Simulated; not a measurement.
A structure of rock-salt TaN (1 1 1) on 4H silicon carbide (0 0 1) (film strained to the substrate, faces as cut) off equilibrium:

```xyz
24
Lattice="3.0941 0.0000 0.0147 1.5470 2.6796 -0.0373 -0.4915 -0.7688 31.6866" Properties=species:S:1:pos:R:3 pbc="T T T"
Si    -0.0456    -0.3222     3.4570
Si     0.0223    -0.2051     8.5226
Si     1.5342     0.6440     5.9832
Si     2.9361     1.3247     0.9691
C     -0.0158    -0.2626     5.3465
C      0.0296    -0.1992    10.4170
C      1.5689     0.6784     7.8801
C      3.0479     1.4518     2.8408
Si     0.0029    -0.1957    13.5866
Si    -0.0920    -0.1536    18.5951
Si     1.5046     0.7029    16.1011
Si     3.1205     1.5948    11.0424
C     -0.0353    -0.1985    15.4842
C     -0.2713    -0.0788    20.4767
C      1.4601     0.7309    18.0138
C      3.1014     1.5847    12.9392
N      2.3943     0.0118    21.6446
N      0.8982     1.0385    24.1691
N      2.3773     2.0403    26.7926
N      2.3847     0.4012    29.4533
Ta     2.4851     1.8900    23.0038
Ta     2.3449     0.1767    25.5557
Ta     0.8029     1.2344    28.1538
Ta     2.4015     2.2535    30.7735
```

Level of theory: PBE (plane waves to 420 eV, PAW). No spin–orbit coupling; the runs are not spin-polarised. Its k-point mesh 12×12×1, Fermi–Dirac width 0.05 eV.

Problem. What forces act on the atoms (eV/Å, in the order given), and what is the pressure?

Solution. 
| atom | Fx | Fy | Fz |
|---|---|---|---|
| Si1 | 0.047 | 0.028 | 0.254 |
| Si2 | -0.033 | -0.073 | -0.148 |
| Si3 | 0.026 | -0.042 | -0.199 |
| Si4 | 0.129 | 0.052 | 0.282 |
| C5 | -0.042 | -0.059 | 0.269 |
| C6 | -0.054 | 0.019 | 0.126 |
| C7 | -0.060 | -0.032 | 0.189 |
| C8 | -0.203 | -0.187 | -0.107 |
| Si9 | -0.058 | -0.007 | -0.114 |
| Si10 | -0.083 | 0.078 | 1.740 |
| Si11 | -0.013 | 0.020 | 0.098 |
| Si12 | -0.032 | -0.069 | -0.191 |
| C13 | 0.011 | 0.063 | -0.191 |
| C14 | -0.094 | 0.018 | -2.430 |
| C15 | 0.020 | -0.008 | -0.686 |
| C16 | -0.018 | 0.030 | 0.159 |
| N17 | -0.121 | -0.006 | 0.765 |
| N18 | -0.093 | -0.093 | 0.954 |
| N19 | -0.134 | -0.011 | 0.087 |
| N20 | -0.090 | -0.214 | 0.108 |
| Ta21 | 0.198 | 0.310 | 0.126 |
| Ta22 | 0.278 | 0.046 | 0.172 |
| Ta23 | 0.333 | 0.065 | -0.680 |
| Ta24 | 0.085 | 0.072 | -0.585 |

Pressure: 0.89 GPa.
